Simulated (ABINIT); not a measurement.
ABINIT run on CsCl (P4mm, 2 atoms in the cell): self-consistent single point.

Computed with PBE, norm-conserving pseudopotentials (PseudoDojo nc-sr-05 PBE standard) (plane waves; ABINIT).

The change in words: 1 x 1 x 1 supercell, one Cs atom moved by 0.02 angstrom along z. Reference geometry:
```
CELL_PARAMETERS angstrom
      4.14060     0.00000     0.00000
      0.00000     4.14060     0.00000
      0.00000     0.00000     4.14060
ATOMIC_POSITIONS crystal
  Cs 0.00000 0.00000 0.00000
  Cl 0.50000 0.50000 0.50000
```

Reference input (self-consistent single point, DFT, PBE, plane waves, norm-conserving pseudopotentials (PseudoDojo nc-sr-05 PBE standard)): pseudos = [Cs.upf, Cl.upf]; ecut = 29 Ha; occopt = 3; tsmear = 0.02 eV; ngkpt = 5 5 5; nshiftk = 1; shiftk = 0 0 0; potentials = PseudoDojo nc-sr-05 PBE standard; nband = 13; kptopt = 1; nstep = 50; tolvrs = 1e-12. This run's input differs from it in these lines:

```diff
@@ -13,3 +13,3 @@
 xred
-         0.0000000000    0.0000000000    0.0000000000
+         0.0000000000    0.0000000000    0.0048300000
          0.5000000000    0.5000000000    0.5000000000
```

Log, with long lists cut:

```
--- !BeginCycle
solver: {iscf: 7, nstep: 50, nline: 4, wfoptalg: 0, }
tolerances: {tolvrs: 1.00E-12, }
...

     iter   Etot(hartree)      deltaE(h)  residm     vres2
 ETOT  1  -39.885357060252    -3.989E+01 2.987E-02 1.554E+02
 ETOT  2  -39.915745239697    -3.039E-02 4.123E-03 5.917E+00
 ETOT  3  -39.917122668968    -1.377E-03 1.359E-03 1.611E+00
 ETOT  4  -39.917273687731    -1.510E-04 1.014E-03 1.769E-02
 ETOT  5  -39.917274900608    -1.213E-06 2.516E-04 9.472E-04
   [... 4 lines left out ...]
 ETOT 10  -39.917274986310    -3.574E-12 7.938E-05 1.228E-09
 ETOT 11  -39.917274986311    -9.308E-13 2.653E-05 1.415E-10
 ETOT 12  -39.917274986312    -8.313E-13 4.178E-05 8.967E-12
 ETOT 13  -39.917274986311     1.101E-12 1.381E-05 6.236E-13
 At SCF step   13       vres2   =  6.24E-13 < tolvrs=  1.00E-12 =>converged.

 Cartesian components of stress tensor (hartree/bohr^3)
  sigma(1 1)= -2.46897953E-05  sigma(3 2)=  0.00000000E+00
  sigma(2 2)= -2.46897953E-05  sigma(3 1)=  0.00000000E+00
  sigma(3 3)= -2.46636268E-05  sigma(2 1)=  0.00000000E+00

 ----iterations are completed or convergence reached----

 reduced coordinates (array xred) for    2 atoms
       0.000000000000      0.000000000000      0.004830000000
       0.500000000000      0.500000000000      0.500000000000
 cartesian forces (eV/Angstrom) at end:
    1     -0.00000000000000    -0.00000000000000    -0.01550465788277
    2     -0.00000000000000    -0.00000000000000     0.01550465788277
 frms,max,avg= 8.9516184E-03 1.5504658E-02   0.000E+00  0.000E+00  3.765E-05 e/A
   [... lines left out ...]
 Fermi (or HOMO) energy (hartree) =   0.15282   Average Vxc (hartree)=  -0.30430
   [... lines left out ...]
total_energy        : -3.99172749863108E+01
total_energy_eV     : -1.08620429229768E+03
band_energy         : -3.10248574517696E+00
...

-Cartesian components of stress tensor (GPa)         [Pressure=  7.2614E-01 GPa]
- sigma(1 1)= -7.26398733E-01  sigma(3 2)=  0.00000000E+00
- sigma(2 2)= -7.26398733E-01  sigma(3 1)=  0.00000000E+00
- sigma(3 3)= -7.25628829E-01  sigma(2 1)=  0.00000000E+00

 Calculation completed.
```

The run converged in 13 iterations. Against the reference run the free energy is nearly the same (within 1 meV/atom), the pressure hardly changes (0.72 to 0.73 GPa), the largest force goes from 0.000 to 0.016 eV/Å and the gap on the mesh stays at 5.212 eV.

The starting cell has typed, rounded lattice constants, without a prior relaxation at this level. Its lattice was rescaled by up to half a per cent. For this run, on top of that: 1 x 1 x 1 supercell, one Cs atom moved by 0.02 angstrom along z.

Cost on one core of a shared machine: roughly 30 s.
